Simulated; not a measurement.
Consider this model of amorphous Si30N40O. The frame is taken from the quench, at a set temperature of 300 K (mean kinetic temperature of the stretch 332 K), run with the CHGNet potential and a short-range wall. O and N atoms were pushed apart under 1.9 Å during the dynamics, to hinder bonds among them. The volume is set by the preparation, not predicted. It is a model cell: composition and starting density were chosen by hand, and all elements were melted together. Formal charges leave 2 holes over. The stretch lasted under a few ps.

```xyz
71
Lattice="9.2937 0.0000 0.0000 0.0000 9.2937 0.0000 0.0000 0.0000 9.2937" Properties=species:S:1:pos:R:3 pbc="T T T"
Si     7.9619     1.3836     3.7085
Si     3.0349     8.9769     6.1694
Si     1.9858     3.4780     7.5650
Si     0.5079     8.5147     4.3527
Si     4.9556     5.6045     0.4664
Si     7.8275     6.4642     4.9327
Si     4.1685     1.3254     8.3798
Si     0.1806     6.2158     2.6912
Si     6.8394     7.5127     2.1130
Si     5.2856     7.8485     4.8047
Si     3.3352     3.4709     1.3348
Si     2.1086     8.8592     9.1653
Si     6.6290     2.8890     0.9477
Si     8.9174     7.6870     0.0515
Si     4.1651     8.1325     2.3847
Si     6.6930     0.2197     9.1076
Si     5.5021     1.5822     5.7381
Si     1.0877     1.6308     5.6682
Si     4.9964     3.8230     8.0782
Si     8.0198     0.3072     6.4165
Si     3.1305     3.2074     4.4617
Si     2.6486     6.4402     4.4763
Si     0.0623     5.0833     7.4128
Si     0.6213     4.3552     4.5848
Si     7.3786     7.3092     7.0444
Si     9.2177     1.7012     8.7780
Si     0.8397     2.9456     2.4662
Si     5.3453     1.9059     2.9768
Si     2.2656     6.6124     0.9534
Si     3.0372     6.2850     7.4261
N      5.0329     0.2295     2.7571
N      7.7900     6.4971     3.2125
N      7.5689     8.3327     0.8337
N      6.0812     4.3603     0.1355
N      2.5739     2.8560     2.7455
N      7.0396     2.3504     2.6576
N      0.3494     3.4642     8.1567
N      0.4161     9.2552     9.1955
N      5.0906     0.3863     0.1436
N      5.2652     6.9764     1.5023
N      4.7460     2.5355     4.4109
N      2.3381     4.7182     4.6943
N      3.3218     5.2303     1.2321
N      2.4102     2.6691     6.0251
N      1.1584     7.0097     3.8110
N      0.3013     4.5138     2.9123
N      7.0060     8.8452     7.5663
N      3.3184     3.0073     8.8234
N      8.5133     6.5349     8.0665
N      2.6708     8.2516     1.5744
N      4.8441     2.7533     1.5859
N      6.2980     8.5742     3.4552
N      0.0236     1.1949     6.9454
N      3.9938     7.2057     3.8349
N      1.6978     0.1718     5.0699
N      8.8065     5.1313     5.6766
N      3.0074     7.2184     5.9916
N      4.7298     9.2449     5.7882
N      2.8621     0.4483     7.7403
N      8.5322     7.9949     5.6322
N      0.5424     6.5109     1.0407
N      1.8257     5.1337     7.3762
N      4.4972     5.4978     7.9352
N      6.3486     6.6626     5.7986
N      5.1743     2.3472     7.2663
N      7.4779     1.7614     9.0642
N      8.8802     0.0681     3.3388
N      2.5383     7.2606     8.6788
N      7.1200     1.3683     5.3099
N      0.3255     2.5715     4.3189
O      0.5724     2.4038     0.9854
```

All values below come from PBE, scalar-relativistic without spin-orbit coupling (plane waves to 420 eV, PAW). Sampling: the zone centre alone; Fermi-Dirac width 0.02 eV; no spin polarisation.

What static pressure (without the ions' kinetic part) does the frame have on this sampling and cutoff?

2.17 GPa

List the forces that the calculation returns.


| atom | Fx | Fy | Fz |
|---|---|---|---|
| Si1 | 1.13 | 0.30 | 1.49 |
| Si2 | 0.06 | -0.80 | -0.61 |
| Si3 | 0.98 | -0.33 | 0.72 |
| Si4 | -0.24 | -0.50 | 0.68 |
| Si5 | -1.69 | 2.76 | 0.79 |
| Si6 | 0.80 | -0.29 | -1.12 |
| Si7 | 1.21 | 0.21 | 0.91 |
| Si8 | -1.84 | -1.67 | -1.62 |
| Si9 | -1.53 | 0.58 | 1.50 |
| Si10 | 0.35 | 0.75 | 0.89 |
| Si11 | 1.07 | 0.15 | -0.39 |
| Si12 | 1.30 | -0.69 | -0.57 |
| Si13 | -1.76 | -1.92 | 1.06 |
| Si14 | 1.28 | 0.10 | 1.10 |
| Si15 | -0.61 | -0.87 | -2.20 |
| Si16 | -0.78 | -0.25 | 1.24 |
| Si17 | -1.37 | -0.15 | -0.44 |
| Si18 | -0.66 | 0.45 | -0.48 |
| Si19 | -1.03 | 0.98 | 0.42 |
| Si20 | -0.48 | 0.25 | -1.91 |
| Si21 | 0.24 | -0.48 | -0.49 |
| Si22 | -0.08 | -0.44 | 1.20 |
| Si23 | 0.92 | -0.23 | 0.20 |
| Si24 | -1.02 | -1.27 | 0.21 |
| Si25 | 0.33 | 0.31 | -0.21 |
| Si26 | -0.98 | 1.31 | -0.54 |
| Si27 | 0.89 | -0.27 | 1.83 |
| Si28 | -0.26 | 0.36 | -2.28 |
| Si29 | 0.91 | 0.09 | -0.76 |
| Si30 | -0.31 | 0.27 | -0.33 |
| N31 | 2.01 | -1.23 | 1.88 |
| N32 | 0.76 | -0.10 | -1.10 |
| N33 | -1.03 | -0.75 | 0.20 |
| N34 | 1.39 | -1.05 | -0.92 |
| N35 | -1.40 | -0.36 | 0.12 |
| N36 | -0.24 | -0.11 | -0.83 |
| N37 | -0.51 | -1.00 | -0.77 |
| N38 | 2.01 | -0.42 | -0.28 |
| N39 | -1.32 | 0.94 | -1.54 |
| N40 | 1.75 | -0.90 | -0.86 |
| N41 | -0.78 | 0.67 | 2.33 |
| N42 | 1.26 | 2.46 | -0.67 |
| N43 | -0.17 | -0.33 | -0.19 |
| N44 | -0.55 | -0.84 | 0.72 |
| N45 | 0.28 | -0.05 | 0.51 |
| N46 | -0.28 | 1.44 | -0.99 |
| N47 | 0.51 | 0.30 | -0.22 |
| N48 | -0.12 | -0.33 | -0.22 |
| N49 | -0.47 | -1.09 | -0.47 |
| N50 | -0.28 | 0.52 | -0.18 |
| N51 | 2.06 | -0.08 | 0.35 |
| N52 | -2.44 | 0.68 | -0.24 |
| N53 | 0.42 | 0.69 | 0.43 |
| N54 | 1.13 | 0.06 | -1.08 |
| N55 | 2.69 | -0.42 | 1.16 |
| N56 | -0.18 | 0.58 | -0.03 |
| N57 | -0.62 | 0.04 | 1.96 |
| N58 | -0.13 | 0.60 | -0.62 |
| N59 | -0.88 | -0.47 | 1.10 |
| N60 | 0.08 | 0.15 | 0.23 |
| N61 | -0.69 | 0.55 | 0.64 |
| N62 | -0.54 | 0.51 | -0.45 |
| N63 | 0.83 | -0.48 | 0.58 |
| N64 | -1.02 | 0.24 | -0.69 |
| N65 | 0.05 | -0.18 | -0.90 |
| N66 | -0.10 | 1.36 | 1.60 |
| N67 | -0.17 | 1.47 | -1.04 |
| N68 | -0.53 | 0.27 | 0.27 |
| N69 | 0.95 | -0.62 | -0.69 |
| N70 | -0.49 | -0.75 | -0.19 |
| O71 | -0.08 | -0.68 | 0.81 |
(forces in eV/Å)
